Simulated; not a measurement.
Adsorption energy and surface dipole of O on the 1x1 (0001) surface of WC-type WN (cut with top plane W), one in a 1x1 cell, started at the site 'bridge W-W (span 2.9 Å)', worked from the runs' numbers; total energies count from the potentials' own zero.

Host crystal: WC-type WN, a metal or without a clear band gap (PBE).

Calculation: PBE (plane waves to 420 eV, PAW).

Slab: 8 atoms, 8.6 Å thick at the start under the adsorbate (thin: gaps and levels are the slab's own); k 12x12x1, smearing 0.1 eV, dipole-corrected; 3 atoms held, the rest relaxed; start symmetry kept, larger cells not searched; no spin, no spin-orbit, no U, no dispersion correction. At the end it is bonded to 3 W. In PBE it is, or lies within 0.03 eV of, the lowest of the starts that converged.

```tsv
quantity	value
slab with the adsorbate	-43258.145 eV
clean slab, same cell and mesh	-42689.131 eV
reference, ½ O2(g)	-564.968 eV
area of the cell	7.12 Å²
change of the step from the bottom to the top vacuum level	0.187 eV
```

Task: What is the adsorption energy against this reference?

Result: E(slab + adsorbate) − E(slab) − E(reference) = -4.05 eV, so in this state the adsorbate is more stable than in the reference, at a coverage of 14.04 a nm².
